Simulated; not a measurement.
Starting structure for the (111) surface of silicon in its 1x1 cell, relaxed from an ideal cut (the real face may reconstruct), outermost plane spacing 0.79 Å in the ideal cut.

```yaml
crystal:
  lattice:
    - [3.86787, 0.00000, 0.00000]
    - [-1.93394, 3.34968, 0.00000]
    - [0.00000, 0.00000, 36.00000]
  atoms:
    - { symbol: Si, position: [0.00000, 0.00000, 0.22586] }
    - { symbol: Si, position: [0.33333, 0.66667, 0.24779] }
    - { symbol: Si, position: [0.33333, 0.66667, 0.31358] }
    - { symbol: Si, position: [0.66667, 0.33333, 0.33552] }
    - { symbol: Si, position: [0.66667, 0.33333, 0.40131] }
    - { symbol: Si, position: [0.00000, 0.00000, 0.42324] }
    - { symbol: Si, position: [0.00000, 0.00000, 0.48903] }
    - { symbol: Si, position: [0.33333, 0.66667, 0.51097] }
    - { symbol: Si, position: [0.33333, 0.66667, 0.57676] }
    - { symbol: Si, position: [0.66667, 0.33333, 0.59869] }
    - { symbol: Si, position: [0.66667, 0.33333, 0.66448] }
    - { symbol: Si, position: [0.00000, 0.00000, 0.68642] }
    - { symbol: Si, position: [0.00000, 0.00000, 0.75221] }
    - { symbol: Si, position: [0.33333, 0.66667, 0.77414] }
```

All values below come from PBE (plane waves to 420 eV, PAW).

Set-up: 14 atoms, 19.7 Å thick at the start; mesh 8x8x1; 0.025 eV smearing; dipole correction on; all atoms relaxed; start symmetry kept, larger cells not searched; no spin (no spin-polarised run to compare, though such a face may carry moments), no spin-orbit, no U.

Which atoms move most when this structure relaxes, how far, and what energy is gained?

the energy falls by 0.12 eV. Moves over a fifth of the largest (Å, atoms counted from 1):

| atom | Δx | Δy | Δz |
|---|---|---|---|
| Si1 | 0.00 | 0.00 | 0.16 |
| Si14 | 0.00 | 0.00 | -0.16 |

Path of the relaxation:

```csv
step,E − E_final (eV),largest force component (eV/Å)
1,0.123,0.780
2,0.008,0.247
3,0.000,0.029
4,0.000,0.011
```
